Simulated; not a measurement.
WC (hexagonal), cell W36C36, with the crystal as the starting point [in the run: it stayed crystalline; mean temperature 295 K (target 300 K)]; MD at a mean temperature of 295 K and a mean pressure of 0.2 GPa, 2.3 ps sampled (in preparation the cell's angles were held), k-points: one point, (1/4, 1/4, 1/4), no spin polarisation or spin-orbit coupling.

Prepared at the same level. The single k-point off the zone centre breaks the cell's symmetry and adds a spurious shear stress. Nuclei are classical, so zero-point motion is missing. On the run's last frame a denser k-mesh moved the forces by 0.035 eV/Å rms, the static pressure by 0.05 GPa and the free energy by -1 meV/atom, which is about how far such values are converged. Warnings of the run: stress scf threshold loose, symmetry auto disabled.

Predict the W-C-W angle; density; coordination of C (bonds up to C-W 2.94 Å); first peak of g(W-W) from the program with PBE.


| Item | Result |
|---|---|
| W-C-W angle | mean 103°, spread 26°, most frequent near 82° |
| density | 15.39 g/cm³ |
| coordination of C (bonds up to C-W 2.94 Å) | 6.00 (6-fold 100 %) |
| first peak of g(W-W) | 2.91 Å, height 11.7 |
